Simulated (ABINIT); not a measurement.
Band structure of a sheet of SnS2 (3 atoms in the cell).

```xyz
3
Lattice="3.6255 0.0000 0.0000 -1.8128 3.1398 0.0000 0.0000 0.0000 16.9363" Properties=species:S:1:pos:R:3 pbc="T T T"
Sn     0.0000     0.0000     8.4681
S      0.0000     2.0932     9.9363
S      1.8128     1.0466     7.0000
```

Method: PBE, norm-conserving pseudopotentials (PseudoDojo nc-sr-05 PBE standard) (plane waves; ABINIT 10.0.3).

Settings: pseudos = [Sn.upf, S.upf]; ecut = 36 Ha; occopt = 7; tsmear = 0.1 eV; ngkpt = 5 5 1; nshiftk = 1; shiftk = 0 0 0; potentials = PseudoDojo nc-sr-05 PBE standard; kptopt = 1; nstep = 80; toldfe1 = 1e-09 Ha; diemac = 10; ndtset = 2.

The starting cell was generated: these elements placed on a structure prototype, without a prior relaxation; it need not be a known phase or ordering of this composition. Its lattice was rescaled in the plane by a random factor within 2.5 % of one.

### Question
Predict the gap along the standard path and the places of the band edges.

### Answer
The gap along the path is 1.64 eV, from a point between Γ and M to M; the smallest direct gap on it is 1.91 eV.

Levels in eV from the top of the valence band on the SCF mesh, bands 10 to 17:
```
point     10     11     12     13    14    15    16    17
-----  -----  -----  -----  -----  ----  ----  ----  ----
Γ      -0.47  -0.47  -0.07  -0.07  2.64  3.94  5.55  5.55
M      -2.28  -2.08  -0.52  -0.25  1.66  4.84  6.30  6.41
K      -3.65  -3.24  -0.67  -0.67  2.81  6.23  6.23  7.74
```
